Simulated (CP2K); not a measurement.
CP2K 2026.2, DFT, PBE, Gaussian and plane waves, DZVP-MOLOPT bases, GTH-PBE potentials: diamond-structure Ge (Ge36), 36 atoms. Basis and mesh were picked for this test and aren't claimed converged.

cell: 12.00, 12.00, 8.00 Å; 60, 60, 60°
SCF method: diagonalisation with mixing (no OT or OUTER_SCF section)
task: scf
basis: Ge=DZVP-MOLOPT-SR-GTH-q4
GLOBAL/RUN_TYPE: ENERGY_FORCE
GLOBAL/PRINT_LEVEL: LOW
QS/METHOD: GPW
SCF/SCF_GUESS: ATOMIC
SCF/MAX_SCF: 150
SCF/DIAGONALIZATION/ALGORITHM: STANDARD
SCF/MIXING/METHOD: BROYDEN_MIXING
SCF/MIXING/ALPHA: 0.4
SCF/MIXING/NBUFFER: 8
SCF/ADDED_MOS: 17
SCF/SMEAR/METHOD: FERMI_DIRAC
SCF/SMEAR/ELECTRONIC_TEMPERATURE: [K] 300
KPOINTS/SCHEME: MONKHORST-PACK 2 2 2
KPOINTS/GAMMA_CENTERED: T
GLOBAL/PREFERRED_DIAG_LIBRARY: ELPA (default)
SCF/MIXING/BETA: 0.5 (default)
MGRID/NGRIDS: 4 (default)
basis functions (base settings): 468

Machine: one whole node, Intel Xeon 6 (Granite Rapids), 96 cores on 1 socket, 2 hardware threads a core, 3 L3 cache groups, 3 NUMA nodes.

Wall times, medians of two to five repeats, each run alone on the node (launch to exit). Processes are pinned to neighbouring cores unless said otherwise. The build: conda-forge: MPICH, OpenMP, OpenBLAS, FFTW, ScaLAPACK, ELPA, COSMA, DBCSR on BLAS; another build can shift the numbers. Scratch files lie in a memory file system.

All on 24 ranks. Base settings, kept where nothing else is said: QS/EPS_DEFAULT = 1e-12, MGRID/CUTOFF = 280 Ry, MGRID/REL_CUTOFF = 50 Ry, SCF/EPS_SCF = 1e-06. The candidates, on 24 cores each, agree within 1.0 meV/atom in energy, 10 meV/Å in forces (largest component):
A. MGRID/CUTOFF = 400 Ry
B. the base settings
C. SCF/EPS_SCF = 1e-05
D. MGRID/REL_CUTOFF = 40 Ry
E. QS/EPS_DEFAULT = 1e-14

### Question
Which of these settings finishes first?

### Answer
D and C, at 4.5 s to 4.8 s, level within 8 % or the scatter of repeats. At the other end E takes 1.4× as long.

```tsv
candidate	wall time	repeats	SCF steps
D	4.5 s	3 runs within 1 %	9
C	4.8 s	3 runs within 1 %	8
B	5.2 s	3 runs within 1 %	9
A	5.9 s	3 runs within 1 %	9
E	6.0 s	2 runs within 1 %	9
```

From the slowest to the fastest: The largest move is in integrating the potential on the grids (grid_integrate_task_list): 1.3 s to 0.58 s. Launch, exit and the like take 1.2 s of the 4.5 s.
